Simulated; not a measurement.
H on the 1x1 (111) surface of rock-salt TiN (cut with top plane Ti), one in a 2x2 cell: adsorption energies (eV for each) against ½ H2(g) (plane waves, PAW). Structures relaxed with PBE; the other functionals are single points on them, with slab and gas at the same level. No dispersion, zero-point or thermal terms. Rows are starts at which the adsorbate stayed; left out, since it moved away, changed or didn't bind there, or the run didn't converge: bridge Ti-Ti (span 3.0 Å).

Host crystal: rock-salt TiN, a metal or without a clear band gap (PBE).

Slab: 29 atoms with the H, 7.2 Å thick at the start under the adsorbate (thin: gaps and levels are the slab's own); k 5x5x1, smearing 0.1 eV, dipole-corrected; 12 atoms held, the rest relaxed; each run with such symmetry as its start has, which holds H on the threefold axis at all three listed sites, so that it could move only along the normal and a listed site needn't be a minimum; no spin, no spin-orbit, no U, no dispersion correction.

```json
[
 {"site": "top Ti", "PBE": "0.23", "RPBE": "0.31", "r2SCAN": "0.21"},
 {"site": "over N at depth 1.1 Å", "PBE": "-1.04", "RPBE": "-0.94", "r2SCAN": "-1.17"},
 {"site": "hollow Ti-Ti-Ti over Ti at depth 2.3 Å", "PBE": "-1.34", "RPBE": "-1.22", "r2SCAN": "-1.50"}
]
```

RPBE moves the energies by 0.10 eV on average against PBE and puts 'hollow Ti-Ti-Ti over Ti at depth 2.3 Å' lowest, as PBE does. r2SCAN moves the energies by -0.10 eV on average against PBE and puts 'hollow Ti-Ti-Ti over Ti at depth 2.3 Å' lowest, as PBE does.

The program is a quantum-chemistry and plane-wave code.
